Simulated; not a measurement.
Response to strain in SiC

Base system: SiC in the wurtzite structure (space group P6_3mc, No. 186; a = 3.092 Å, c = 5.074 Å). Axes: x lies along a and z along c of the hexagonal cell.

Strains are applied to the cell and any free atomic positions relax.

The values are results of DFT with PBE, PAW potentials and a 420 eV plane-wave cutoff, no spin-orbit coupling, not measurements.

Notes on the quantities. pressure: mean of the normal stresses, compression positive; energy relative to the base: free energy F.

| change | band gap | pressure | electron mass | energy relative to the base | smallest direct gap |
|---|---|---|---|---|---|
| base | 2.31 eV | 0.00 GPa | 0.27 mₑ along c, 0.44 mₑ across (at K) | 0 meV/atom | 3.94 eV |
| uniaxial strain ε_zz = +0.60 % | 2.28 eV | -1.24 GPa | 0.27 mₑ along z, 0.44 mₑ across (at K) | +0.6 meV/atom | 3.98 eV |
| uniaxial strain ε_zz = +1.20 % | 2.25 eV | -2.44 GPa | 0.27 mₑ along z, 0.44 mₑ across (at K) | +2.5 meV/atom | 4.01 eV |
| uniaxial strain ε_zz = +1.80 % | [?] | -3.59 GPa | – | +5.5 meV/atom | 4.05 eV |
| uniaxial strain ε_zz = +2.40 % | 2.19 eV | -4.70 GPa | 0.27 mₑ along z, 0.44 mₑ across (at K) | [?] | 4.08 eV |
| uniaxial strain ε_zz = +3.00 % | 2.17 eV | -5.76 GPa | – | +15 meV/atom | 4.12 eV |

Problem. Fill in the withheld entries from the trend.

Solution. 
- uniaxial strain ε_zz = +1.80 %, band gap: 2.22 eV
- uniaxial strain ε_zz = +2.40 %, energy relative to the base: +9.7 meV/atom

Masses are band curvatures over ±0.01 Å⁻¹ around the edge and scatter by about 0.02 mₑ; a dash marks a mass not listed. Stability against distortions was not tested.
